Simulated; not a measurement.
Worked example: self-consistent single point of MnSi (P2_13, 8 atoms in the cell) in the unnamed code.

Computed with PBE-D3BJ, PAW files (plane waves; the unnamed code).

```
CELL_PARAMETERS angstrom
      4.52909     0.00000     0.00000
      0.00000     4.52909     0.00000
      0.00000     0.00000     4.52909
ATOMIC_POSITIONS crystal
  Mn 0.36354 0.13646 0.86354
  Mn 0.13646 0.86354 0.36354
  Mn 0.86354 0.36354 0.13646
  Mn 0.63646 0.63646 0.63646
  Si 0.65422 0.84578 0.15422
  Si 0.84578 0.15422 0.65422
  Si 0.15422 0.65422 0.84578
  Si 0.34578 0.34578 0.34578
```
Moments meant for the start (each program seeds them in its own way; μB, in the order of the atoms Mn Mn Mn Mn Si Si Si Si): 4.0 4.0 4.0 4.0 0.0 0.0 0.0 0.0.

Reference input (self-consistent single point, DFT, PBE, plane waves, PAW files): kpoints.mp_grid.grid = 5 5 5; hamiltonian.xc = pbe; hamiltonian.pseudopotentials = {kind: paw} (an earlier, softer set of the program's PAW files); magnetization.spin_polarized = true; scf.occupations.method = methfessel_paxton; scf.occupations.width = 0.0037 Ry. This run's input differs from it in these lines:

```diff
@@ -19,2 +19,3 @@
   xc: pbe
+  dispersion: d3bj
   pseudopotentials: { paw: { folder: ./paw }, kind: paw }
```

Output (repeated stretches shortened):

```
SCF iter   1: F=—  HF=-18150.494231 eV  |F-HF|=—  |Δ(HF+E_count)|=         —  Δρ=2.48e-1 (↑2.48e-1 ↓1.62e-1)  dr2=7.73e0  dr2_m=3.52e1  M=4.000 μB ∫|m|=5.068 μB  β_m=0.30  ethr=3.10e-3  ⟨swp⟩=7.3  Hψ=5094  notcnv=0  defer=2
Mixer restart at iter 1: flushing history
all-band conjugate gradients solve this SCF's bands
preconditioner: auto → Resta (q_TF=auto, 2.638 Å⁻¹)
   [... lines left out ...]
SCF iter  13: F=—  HF=-18145.791786 eV  |F-HF|=—  |Δ(HF+E_count)|=   1.24e-5  S|Δr|=    0.00e0  Δρ=4.65e-5 (↑4.65e-5 ↓3.13e-5)  dr2=1.78e-7  dr2_m=1.28e-6  M=3.869 μB ∫|m|=4.497 μB  β_m=0.83  ethr=6.63e-9  ⟨swp⟩=2.0  Hψ=1909  notcnv=0  defer=159
SCF iter  14: F=-18145.791787 eV  HF=-18145.791787 eV  |F-HF|=1.05e-8  |Δ(HF+E_count)|=   5.10e-7  S|Δr|=    0.00e0  Δρ=3.31e-6 (↑1.57e-6 ↓3.31e-6)  dr2=1.51e-8  dr2_m=1.27e-9  M=3.868 μB ∫|m|=4.495 μB  ethr=1.32e-10  ⟨swp⟩=10.1  Hψ=5402  notcnv=0
SCF 1 converged in 14 iterations: F = -18145.791787 eV  dr2 = 1.51e-8
Stability not checked (fill_not_monotonic)
Magnetization: 3.8682 μB (39.9341 up, 36.0659 down)
Absolute magnetization: 4.4954 μB (∫|ρ↑−ρ↓|, with the PAW one-centre terms)
Spin contamination: 0.0686 ħ² per cell (⟨S²⟩ above its minimum at these occupations)
Per-site moments (μB) at R_I (Å): [(0.9785581530467955, 0.9406131623741142), (0.9785581530467955, 0.9406131623741142), (0.9785581530467953, 0.9406131623741142), (0.9785581530467949, 0.9406131623741142), (-0.03933552825516879, 0.9406131623741142), [...]
Free energy (F): -18145.791787 eV
Internal energy: -18145.791641 eV  (E = F + TS)
   [... lines left out ...]
Fermi energy:    15.809311 eV
   [... lines left out ...]
  atom   8  Si    -0.04948771    -0.04948771    -0.04948771
--- Stress (GPa, compression-positive) ---
       -7.944912       0.000000      -0.000000
        0.000000      -7.944912       0.000000
       -0.000000       0.000000      -7.944912
  P = ⅓ Tr σ = -7.9449 GPa (-79.449 kbar)
  The stress holds the Pulay correction. Without it, at fixed plane waves, as pw.x and ABINIT print it: P = -8.1731 GPa
```

The run converged in 14 iterations. Against the reference run the pressure goes from -1.69 to -7.94 GPa, the largest force hardly changes (0.085 to 0.086 eV/Å) and the size of the net moment stays at 0.48 μB/atom.

The starting cell comes from a database of computed structures (which also holds hypothetical and non-ambient phases and stackings), without a prior relaxation at this level. Its lattice was rescaled by a random factor within 2.5 % of one. The moments shrank to a small part of their start, a low-spin state that need not be the lowest. With a pressure of about -8 GPa the cell is away from its equilibrium volume at this level. The unnamed code's pressure includes its estimate of the finite-basis (Pulay) stress.

Keys are those of the unnamed code.
